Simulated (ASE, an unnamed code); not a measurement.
A thermal frame of CoSi2 (fluorite type), cell Co32Si64, begun in the crystal structure [in the CHGNet run: it stayed crystalline; mean temperature 1226 K (target 1200 K); density 4.73 g/cm³, volume +5 % from the start crystal's], from MD with the machine-learned potential CHGNet 0.3.0 in ASE at 1200 K. DFT level: PBE (plane waves, PAW; the unnamed code).

```json
{
 "plane_wave_cutoff": "420 eV",
 "k-points": "one point, (1/4, 1/4, 1/4)",
 "Fermi-Dirac width": "0.103 eV",
 "spin": "not polarised; no spin-orbit coupling"
}
```

A check of the k-sampling: on the last frame of the same run a denser mesh moved the PBE forces by 0.035 eV/Å rms, the static pressure by -0.01 GPa and the free energy by 2 meV/atom. CHGNet's forces on these frames are only 0.67 times the DFT ones, so the atoms are displaced more than DFT's own dynamics would at this temperature.

```xyz
96
Lattice="10.8940 0.0000 0.0000 0.0000 10.8940 0.0000 0.0000 0.0000 10.8940" Properties=species:S:1:pos:R:3 pbc="T T T"
Co     0.2346     0.0378     0.3878
Si     1.6199     4.1082     4.1322
Si     1.5936     1.3271     4.3655
Co     0.0724     2.7454     2.9463
Si     1.6962     1.5625     1.6631
Si     1.5620     4.2207     1.3597
Co     2.7497     0.0058     2.6296
Si     4.4467     4.1765     1.2848
Si     4.1815     1.2805     1.5490
Co     2.7854     3.0217    -0.0064
Si     4.1033     1.2965     4.2926
Si     4.2215     3.9622     4.2264
Co     0.5627    -0.3157     5.2825
Si     1.5113     4.3243     9.3494
Si     1.4751     1.4871     9.8958
Co    -0.0958     2.6816     8.2425
Si     1.4180     1.4687     6.8963
Si     1.2708     3.9172     6.7955
Co     2.6503    -0.0137     8.4719
Si     4.1269     3.9261     6.9443
Si     3.8783     1.4420     7.2611
Co     2.8054     2.7623     5.5473
Si     3.9434     1.4099     9.7599
Si     4.4666     4.4463     9.3412
Co     0.4898     5.4659    -0.0456
Si     1.9838     9.1645     4.0198
Si     1.4108     6.8765     4.2398
Co     0.3599     8.0451     2.8490
Si     1.5610     6.8582     1.5295
Si     1.7061     9.3519     1.5376
Co     3.0194     5.5329     2.9504
Si     4.3915     9.4566     1.5840
Si     4.1922     6.8244     1.3797
Co     3.0399     8.2490     0.2593
Si     4.4233     6.8716     4.0431
Si     4.4776     9.7228     4.1821
Co    -0.0252     5.3021     5.4630
Si     1.9076     9.6153     9.7619
Si     1.5721     7.0702     9.5346
Co    -0.0707     8.2179     8.2916
Si     1.2604     6.6712     6.7752
Si     1.3415     9.3922     7.0316
Co     2.9198     5.6273     8.0236
Si     4.1885     9.4665     7.0015
Si     4.2030     7.1801     6.5352
Co     2.6877     8.0339     5.6256
Si     4.3472     7.1921     9.8053
Si     4.5488     9.7794     9.4370
Co     5.6957    -0.1258     0.2059
Si     6.6381     3.8886     4.1432
Si     6.9615     1.5673     4.1730
Co     5.3073     2.4560     2.9595
Si     7.0458     1.1710     1.6091
Si     6.9963     3.9694     1.4588
Co     8.5857    -0.2940     3.0163
Si     9.9055     3.7695     1.3793
Si     9.6280     1.0624     1.4322
Co     8.3030     2.7227     0.3950
Si     9.9688     1.0733     4.2278
Si     9.0946     4.1159     4.3427
Co     5.4768     0.1773     6.0056
Si     7.2123     3.9357     9.8440
Si     6.9268     1.2852     9.8835
Co     5.2699     2.6364     8.5939
Si     6.7620     1.3939     7.1205
Si     6.5633     4.2173     7.2249
Co     8.2452     0.0711     8.5852
Si     9.3273     4.0979     6.8280
Si     9.6255     1.4039     6.8974
Co     8.3834     2.5760     5.6532
Si     9.5520     1.6225     9.7061
Si     9.7883     4.2526     9.8714
Co     5.7040     5.5050    -0.0068
Si     7.0205     9.8905     4.3451
Si     6.9719     6.6151     4.1920
Co     5.9067     8.0679     2.7948
Si     7.0627     6.6946     1.2958
Si     6.9902     9.4574     1.4695
Co     8.0310     5.3727     2.7952
Si     9.9374     9.4241     1.4426
Si     9.8451     6.4037     1.5157
Co     8.4866     8.3281     0.2660
Si     9.3918     6.5551     4.3259
Si     9.9438     9.0433     4.6138
Co     5.6358     5.3704     5.5255
Si     7.1317     9.2363     9.4711
Si     7.1650     6.8649     9.6863
Co     5.6578     7.9589     8.4158
Si     6.8843     6.6445     6.6872
Si     6.6903     9.5186     7.1661
Co     8.3217     5.4144     8.3458
Si     9.6716     9.7071     7.0714
Si     9.6939     6.8886     6.9147
Co     8.0830     8.3674     5.5074
Si     9.6058     6.8244     9.8172
Si     9.7239     9.5431     9.8191
```

Forces from the machine-learned potential CHGNet 0.3.0 on some atoms (eV/Å):

```json
[
 {"atom": "Co4", "Fx Fy Fz": "0.693 -0.064 0.350"},
 {"atom": "Co46", "Fx Fy Fz": "-0.619 1.498 -0.041"},
 {"atom": "Si68", "Fx Fy Fz": "0.769 0.352 0.757"},
 {"atom": "Si80", "Fx Fy Fz": "0.000 -0.155 0.988"},
 {"atom": "Co88", "Fx Fy Fz": "0.075 0.685 -1.970"},
 {"atom": "Si95", "Fx Fy Fz": "0.593 0.020 -0.350"}
]
```

**Question.** Give the DFT forces on the same atoms (eV/Å), the static pressure (no kinetic part).

**Answer.** 
```
atom             Fx Fy Fz
----  -------------------
Co4    1.174 -0.246 0.547
Co46  -0.760 2.233 -0.192
Si68    1.505 0.398 1.308
Si80  -0.155 -0.222 1.359
Co88   0.357 1.021 -2.996
Si95   1.305 0.072 -0.846
```
static pressure (no kinetic part): 0.57 GPa
